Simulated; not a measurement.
```yaml
crystal:
  lattice:
    - [3.24287, 0.00000, 0.00000]
    - [1.62144, 2.80841, 0.00000]
    - [1.62144, -0.93614, 2.62191]
  atoms:
    - { symbol: B, position: [0.00052, 0.99974, 0.99922] }
    - { symbol: P, position: [0.49948, 0.25026, 0.75078] }
```

No spin polarisation.

Calculations: PBE, PAW, 420 eV (without spin-orbit coupling). Γ-centred 12×12×12 mesh, Fermi–Dirac width 0.05 eV.

Q: Predict the in-plane stress, smallest direct gap, gap character and space group.

A: 
- Mean in-plane stress (compression positive) = -3.5 GPa
- Smallest direct gap = 3.27 eV
- Gap character = indirect, Γ → F–Γ (17 % along)
- Space group = R3m (No. 160)

The cells carry an imposed strain or load. Stability against distortions was not tested. The cell was made from BP in the zinc blende structure (space group F-43m, No. 216) by this change: biaxial strain +0.83 %, plane normal [111], relaxed out of plane.
